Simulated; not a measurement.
Consider this model of molten Si18O26C12H24. The frame is taken from the liquid, at a set temperature of 2200 K (mean kinetic temperature of the stretch 2360 K), run with the CHGNet potential and a short-range wall. O atoms were pushed apart under 1.9 Å during the dynamics, to hinder bonds among them. The volume is set by the preparation, not predicted. It is a model cell: composition and starting density were chosen by hand, and all elements were melted together. The stretch lasted under a few ps.

```
CELL_PARAMETERS angstrom
     10.64564     0.00000     0.00000
      0.00000    10.64564     0.00000
      0.00000     0.00000    10.64564
ATOMIC_POSITIONS crystal
  Si 0.29352 0.49279 0.24768
  Si 0.23490 0.12094 0.55271
  Si 0.79744 0.37840 0.20003
  Si 0.53081 0.41542 0.12802
  Si 0.22860 0.75376 0.37901
  Si 0.89923 0.39466 0.45826
  Si 0.16340 0.82469 0.63805
  Si 0.15733 0.71793 0.90068
  Si 0.73854 0.20899 0.71134
  Si 0.54366 0.90350 0.07539
  Si 0.06255 0.33755 0.16468
  Si 0.90901 0.12536 0.82396
  Si 0.49154 0.65877 0.93341
  Si 0.84876 0.84818 0.85269
  Si 0.75840 0.96317 0.53837
  Si 0.71416 0.05959 0.29909
  Si 0.11260 0.38050 0.62238
  Si 0.92182 0.47939 0.89244
  O  0.81994 0.49813 0.79613
  O  0.45519 0.75885 0.04727
  O  0.95404 0.45813 0.57252
  O  0.19338 0.43456 0.15058
  O  0.89592 0.22830 0.69088
  O  0.37250 0.14961 0.59141
  O  0.16191 0.73213 0.51902
  O  0.23955 0.63279 0.25628
  O  0.49446 0.51634 0.00568
  O  0.56609 0.65973 0.80033
  O  0.44227 0.47179 0.22715
  O  0.89744 0.81155 0.63044
  O  0.16329 0.23588 0.61588
  O  0.65968 0.41814 0.20459
  O  0.19925 0.08532 0.39703
  O  0.70283 0.11181 0.60291
  O  0.75996 0.17342 0.85986
  O  0.19745 0.97301 0.58753
  O  0.12293 0.43773 0.76823
  O  0.95608 0.24774 0.46036
  O  0.34421 0.38240 0.38772
  O  0.93219 0.98505 0.79814
  O  0.30916 0.91854 0.84264
  O  0.69172 0.95879 0.16347
  O  0.37180 0.78036 0.39157
  O  0.31783 0.11586 0.04146
  C  0.21288 0.15512 0.01679
  C  0.05963 0.54619 0.81353
  C  0.88928 0.16838 0.37256
  C  0.43726 0.41219 0.46215
  C  0.73087 0.80123 0.46373
  C  0.00509 0.16625 0.96365
  C  0.80451 0.48255 0.05055
  C  0.94123 0.76934 0.71773
  C  0.25864 0.82426 0.78319
  C  0.11382 0.21839 0.00146
  C  0.84578 0.21198 0.23845
  C  0.88656 0.04165 0.41720
  H  0.46573 0.28160 0.06999
  H  0.69613 0.87448 0.98337
  H  0.97787 0.09620 0.04546
  H  0.64681 0.82605 0.40335
  H  0.89767 0.16195 0.16368
  H  0.64762 0.64653 0.82228
  H  0.81384 0.78143 0.40248
  H  0.40716 0.11350 0.66530
  H  0.98030 0.82950 0.94051
  H  0.59052 0.12079 0.33415
  H  0.81897 0.57538 0.09241
  H  0.17480 0.82471 0.98813
  H  0.17800 0.49414 0.55200
  H  0.49574 0.34978 0.52323
  H  0.42495 0.74476 0.31174
  H  0.74290 0.39946 0.45598
  H  0.79650 0.46619 0.71415
  H  0.12212 0.82942 0.35562
  H  0.92665 0.39980 0.12581
  H  0.49287 0.94990 0.18385
  H  0.17668 0.16100 0.34994
  H  0.03753 0.59608 0.72948
  H  0.68151 0.71366 0.49780
  H  0.40870 0.52167 0.46560
```

All values below come from PBE, scalar-relativistic without spin-orbit coupling (plane waves to 420 eV, PAW). Sampling: the zone centre alone; Fermi-Dirac width 0.1 eV; no spin polarisation.

Q: What static pressure (without the ions' kinetic part) does the frame have on this sampling and cutoff?

A: 0.38 GPa

Q: Give the DFT forces beside those of the CHGNet potential, and the mean absolute difference of the components.

A: 
| atom | Fx | Fy | Fz | Fx CHGNet | Fy CHGNet | Fz CHGNet |
|---|---|---|---|---|---|---|
| Si1 | 0.44 | -1.10 | 0.40 | 0.95 | -0.86 | 0.80 |
| Si2 | -2.48 | -4.36 | -3.40 | -2.60 | -3.97 | -3.03 |
| Si3 | 4.71 | -0.31 | 0.35 | 2.40 | -0.66 | -0.31 |
| Si4 | -0.97 | -1.65 | -5.45 | -1.38 | -1.79 | -4.43 |
| Si5 | -2.50 | -2.14 | -1.55 | -3.12 | -2.10 | -1.15 |
| Si6 | -4.54 | -1.75 | -6.17 | -2.91 | -1.90 | -3.31 |
| Si7 | 0.62 | 2.79 | 0.99 | -0.14 | 2.53 | 0.13 |
| Si8 | 1.27 | -0.23 | -2.06 | 0.15 | 0.68 | -0.25 |
| Si9 | -0.59 | 3.19 | -0.49 | 1.02 | 1.11 | -0.48 |
| Si10 | 4.11 | -1.37 | -1.88 | 2.07 | -0.41 | -1.83 |
| Si11 | 1.67 | -0.58 | -0.30 | 1.71 | -0.42 | -1.21 |
| Si12 | 0.19 | 5.30 | 1.22 | -0.22 | 4.53 | 0.69 |
| Si13 | -3.01 | -2.32 | 2.15 | -1.52 | -2.09 | 3.10 |
| Si14 | 1.91 | 0.71 | 2.38 | 2.11 | 1.46 | 1.88 |
| Si15 | 2.45 | 1.84 | -1.06 | 1.32 | 2.07 | -0.89 |
| Si16 | 1.68 | -1.06 | -3.49 | 1.00 | -1.12 | -2.41 |
| Si17 | -0.77 | 2.93 | -0.10 | -0.74 | 2.57 | -0.86 |
| Si18 | 0.53 | -0.82 | 5.54 | 0.50 | -0.73 | 4.77 |
| O19 | -4.51 | 0.64 | -3.55 | -4.05 | 0.68 | -3.69 |
| O20 | 1.95 | 1.16 | -0.18 | 2.06 | 0.67 | -0.91 |
| O21 | 3.93 | 0.97 | 4.32 | 3.22 | 0.81 | 4.12 |
| O22 | -0.26 | -1.02 | 0.40 | -1.00 | -1.51 | -0.01 |
| O23 | 1.23 | -1.56 | 1.99 | 0.47 | -1.04 | 1.85 |
| O24 | 2.85 | 0.66 | -0.29 | 3.14 | 0.83 | -0.47 |
| O25 | 0.98 | -1.74 | -0.11 | 1.13 | -1.53 | 0.76 |
| O26 | -0.24 | 1.72 | 3.08 | -0.21 | 2.00 | 2.72 |
| O27 | 1.39 | 0.77 | -0.61 | 1.28 | 0.89 | -1.01 |
| O28 | -3.30 | 1.11 | -0.40 | -3.56 | 1.11 | -0.68 |
| O29 | -2.56 | 2.55 | 1.39 | -1.53 | 2.50 | 0.60 |
| O30 | -2.60 | 2.09 | -6.83 | -2.41 | 2.16 | -6.61 |
| O31 | -1.95 | 2.53 | 0.68 | -2.12 | 2.28 | 0.43 |
| O32 | -4.35 | 0.07 | 1.87 | -3.58 | 0.23 | 1.19 |
| O33 | 0.67 | 2.13 | 1.45 | 0.56 | 2.07 | 1.04 |
| O34 | -1.32 | -3.27 | -1.27 | -1.06 | -2.47 | -0.71 |
| O35 | -0.20 | -1.81 | 0.69 | -0.36 | -1.11 | 0.44 |
| O36 | -0.85 | -0.79 | 1.18 | -0.63 | -1.29 | 1.59 |
| O37 | 0.82 | -1.12 | 0.32 | 0.74 | -1.12 | 0.63 |
| O38 | -1.14 | -0.52 | -2.29 | -1.20 | -0.41 | -2.16 |
| O39 | -1.29 | -2.10 | 0.04 | -2.05 | -3.79 | 0.36 |
| O40 | -0.81 | -3.05 | -0.39 | -0.88 | -2.74 | -0.35 |
| O41 | -1.12 | -2.19 | -2.09 | -1.13 | -2.87 | -2.31 |
| O42 | -0.38 | 1.15 | 2.13 | 0.03 | 1.36 | 2.55 |
| O43 | 4.92 | -0.38 | -2.32 | 4.58 | -0.37 | -2.51 |
| O44 | -2.73 | 0.72 | -0.91 | -3.83 | 0.78 | -0.98 |
| C45 | 6.54 | -1.25 | 2.13 | 7.25 | -1.91 | 1.62 |
| C46 | 1.77 | 0.10 | 0.89 | 1.23 | -0.27 | 0.36 |
| C47 | 1.70 | -0.73 | 1.20 | 1.02 | -0.02 | 0.33 |
| C48 | -3.02 | 4.18 | -0.46 | -2.38 | 4.58 | -0.93 |
| C49 | -2.42 | -0.35 | -1.52 | -2.27 | 0.05 | -1.88 |
| C50 | -3.90 | -2.24 | 0.06 | -2.40 | -1.91 | 0.50 |
| C51 | 2.59 | -0.56 | -1.80 | 3.44 | -0.64 | -1.09 |
| C52 | 3.46 | -1.70 | 4.04 | 3.42 | -2.89 | 5.21 |
| C53 | 0.58 | 0.70 | 2.83 | 1.16 | 2.14 | 1.78 |
| C54 | -0.01 | 2.43 | 0.79 | -1.77 | 2.63 | 0.78 |
| C55 | -1.29 | -2.00 | 2.34 | -0.82 | -1.93 | 2.27 |
| C56 | -4.45 | 0.79 | -0.96 | -3.87 | 0.54 | -0.90 |
| H57 | 1.57 | 1.82 | 1.04 | 1.84 | 2.16 | 0.98 |
| H58 | -1.69 | 0.15 | -0.41 | -0.45 | -0.52 | -0.78 |
| H59 | -0.34 | 0.51 | -1.81 | -0.24 | 0.67 | -1.66 |
| H60 | 0.81 | 0.14 | -0.41 | 0.92 | 0.04 | -0.13 |
| H61 | -0.34 | -0.10 | 0.16 | -0.14 | 0.16 | 0.20 |
| H62 | 4.36 | -0.86 | 0.30 | 4.39 | -0.82 | 0.62 |
| H63 | -0.63 | 0.11 | 0.39 | -0.65 | -0.09 | 0.44 |
| H64 | 0.48 | -0.46 | 0.72 | 0.50 | -0.51 | 0.90 |
| H65 | -1.11 | -0.58 | -0.14 | -1.13 | -0.49 | -0.22 |
| H66 | 0.28 | -0.12 | 0.20 | 0.92 | -0.14 | 0.06 |
| H67 | -0.03 | 0.65 | 0.17 | -0.05 | 0.46 | -0.17 |
| H68 | -0.17 | -0.33 | 1.36 | -0.47 | -0.74 | 0.79 |
| H69 | -0.10 | -1.76 | 0.17 | 0.03 | -1.60 | 0.31 |
| H70 | -0.61 | 0.20 | -0.65 | -1.12 | 0.27 | -0.79 |
| H71 | -1.94 | 1.49 | 2.86 | -1.74 | 1.31 | 2.84 |
| H72 | 1.36 | -0.26 | 0.75 | 1.45 | -0.14 | 0.00 |
| H73 | 0.25 | -0.08 | -0.16 | 0.38 | -0.03 | -0.01 |
| H74 | -0.47 | 1.18 | -1.85 | 0.02 | 1.04 | -1.91 |
| H75 | 2.12 | 0.33 | -0.97 | 1.18 | 0.66 | -0.89 |
| H76 | -2.47 | 0.84 | 1.78 | -1.51 | 0.44 | 1.54 |
| H77 | 0.12 | -0.19 | -0.23 | 0.18 | -0.31 | 0.05 |
| H78 | -0.78 | 1.21 | -0.60 | -0.81 | 1.07 | -0.50 |
| H79 | 1.15 | 0.76 | 0.86 | 1.14 | 0.71 | 0.91 |
| H80 | 2.81 | -1.79 | 1.55 | 3.12 | -1.00 | 2.24 |
(forces in eV/Å)
Mean absolute difference 0.425 eV/Å against an r.m.s. DFT component of 2.03 eV/Å.
